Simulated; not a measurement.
This concerns the formation energy of BeS (rock salt, Fm-3m) from the elements. Reaction: S (Fddd) + Be (hcp) → BeS (rock salt). Negative: the products are lower in energy. The value is per atom of the solid.

BeS (rock salt, Fm-3m), 2 atoms in the cell; this is a structure built by hand, not the zinc blende form that BeS takes at ambient pressure, k-point mesh 12×12×12 on the run's own vectors.
```xyz
2
Lattice="0.0000 2.2827 2.2827 2.2827 0.0000 2.2827 2.2827 2.2827 0.0000" Properties=species:S:1:pos:R:3 pbc="T T T"
S      0.0000     0.0000     0.0000
Be     2.2827     2.2827     2.2827
```

S (Fddd), 32 atoms in the cell, k-point mesh 4×4×4 on the run's own vectors. Conventional cell: a = 10.3211 Å, b = 12.6924 Å, c = 24.3750 Å, α = β = γ = 90.00°.

Be (hcp, P6₃/mmc), 2 atoms in the cell, k-point mesh 30×30×16 on the run's own vectors. Conventional cell: a = 2.216 Å, b = 2.216 Å, c = 3.496 Å, α = 90.00°, β = 90.00°, γ = 120.00°.

Computed with an electronic-structure code (plane waves, PAW), the program's default PAW set, cutoff 500 eV. The structures are at rest with PBE+D3(BJ); other levels are single points on them. Neutral cells; Fermi-Dirac smearing of at most 0.10 eV in the solids, energies taken to zero width. The lattices are those relaxed with PBE+D3(BJ), so at other levels the solids can be strained, which adds to the spread. Larger cells are relaxed from a start prepared with the learned potential CHGNet, on a coarser mesh till forces fall under 0.03 eV/Å, which some starts already meet. A dispersion term (D3(BJ), or D4 for r2SCAN) was computed beside these levels and is taken off wherever the name lacks it. Static lattices, no vibrational contributions. No structure search was made; lower ones may exist.

### Question
What is the computed value (r2SCAN)?

### Answer
-0.60 eV/atom, for S (Fddd) + Be (hcp) → BeS (rock salt).

### Question
How does the value move when the D4 dispersion term is added to r2SCAN?

### Answer
```csv
Level,value (eV/atom),less r2SCAN
r2SCAN+D4,-0.65,-0.05
```

The levels shown span 0.05 eV/atom, from r2SCAN+D4 (-0.65) to r2SCAN (-0.60).

The program is an electronic-structure code.
